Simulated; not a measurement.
**Predicting a run: zincblende SiC (F-43m), biaxial stress in the (001) plane (tension)**

Cell and atoms relaxed with PBEsol to each stress σ (compression positive); gaps by PBE with spin-orbit coupling, rigid bands (plane waves, PAW). Unloaded cell: a = b = c = 3.081 Å, α = β = γ = 60.00°.

```json
[
 {"σ (GPa)": "0", "strain along [100] (%)": "0", "gap (eV)": "1.356"},
 {"σ (GPa)": "-5.00", "strain along [100] (%)": "1.21", "gap (eV)": "1.161"},
 {"σ (GPa)": "-15.00", "strain along [100] (%)": "3.98", "gap (eV)": "0.748"},
 {"σ (GPa)": "-20.00", "strain along [100] (%)": "5.58", "gap (eV)": "0.534"}
]
```

Task: Fit E_g = 1.356 eV + aσ + bσ² and ε = cσ + dσ² to the loaded rows by least squares.

Result: a = 0.0385 eV/GPa, b = -1.30e-04 eV/GPa²; c = -0.227 %/GPa, d = 0.00257 %/GPa².

Task: One run was withheld, at σ = -10.00 GPa. Predict its gap and its strain along [100], then set them beside the run.

Result: E_g = 1.356 + (0.0385)(-10.00) + (-1.30e-04)(-10.00)² = 0.958 eV and ε = (-0.227)(-10.00) + (0.00257)(-10.00)² = 2.53 %. The run gave 0.958 eV and 2.53 %, misses of 0.000 eV and 0.00 percentage points.

Gaps are resolved to about 0.01 eV; third decimals are kept for the arithmetic. Every relaxation keeps the zincblende phase (space group I-4m2 under this load), so a transition, a distortion that breaks the symmetry or fracture can't show.
